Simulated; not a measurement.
Surface dipole of N on the unreconstructed (111) surface of fcc Rh against coverage, at the site 'hollow Rh-Rh-Rh over Rh at depth 2.2 Å', the lowest in the largest cell among the sites where it stayed whole and in place in three cells or more (slabs this thin don't tell apart sites within some 0.05 eV). Each cell holds one N; the change of the work function counts from the clean slab in the same cell, the adsorption energy from ½ N2(g) (no zero-point or thermal terms).

Method: PBE (plane waves to 420 eV, PAW).

Slabs of 4 planes (6.5 Å), the lower half held, dipole-corrected, Fermi-Dirac smearing 0.1 eV, no spin-orbit coupling.

```json
[
 {"area an adsorbate A (Å²)": "25.4", "k-mesh": "6x6", "Δφ (eV)": "0.42", "E_ads (eV)": "-0.23", "height (Å)": "1.06", "moment of the cell (μB)": "no spin"},
 {"area an adsorbate A (Å²)": "12.7", "k-mesh": "6x12", "Δφ (eV)": "0.88", "E_ads (eV)": "0.20", "height (Å)": "1.10", "moment of the cell (μB)": "no spin"},
 {"area an adsorbate A (Å²)": "6.4", "k-mesh": "12x12", "Δφ (eV)": "2.06", "E_ads (eV)": "1.11", "height (Å)": "1.18", "moment of the cell (μB)": "no spin"}
]
```

**Question.** Work out the dipole that each adsorbate adds along the outward normal, from the Helmholtz relation, and say how it changes with coverage.

**Answer.** A sheet of dipoles p at n = 1/A per area shifts the vacuum level, Δφ = −e n p/ε₀, so p = −ε₀ A Δφ/e with ε₀ = 0.005526 e/(V·Å) and 1 e·Å = 4.803 D. A = 25.4 Å²: p = -0.059 e·Å = -0.28 D. A = 12.7 Å²: p = -0.062 e·Å = -0.30 D. A = 6.4 Å²: p = -0.073 e·Å = -0.35 D. The dipole points into the surface at the lowest coverage (positive end inward, raising the work function) and reaches 124 % of that size in the densest layer.

Topping's model of dipoles that weaken each other is not fitted: it wants three cells n × n with a clear dipole that keeps its sign and shrinks with coverage.

Binding. From the thinnest to the densest layer E_ads moves by 1.34 eV: binding is weaker in the densest layer. The k-meshes sample all three cells equally densely, but the slabs are thin, which leaves some hundredths of an eV open.
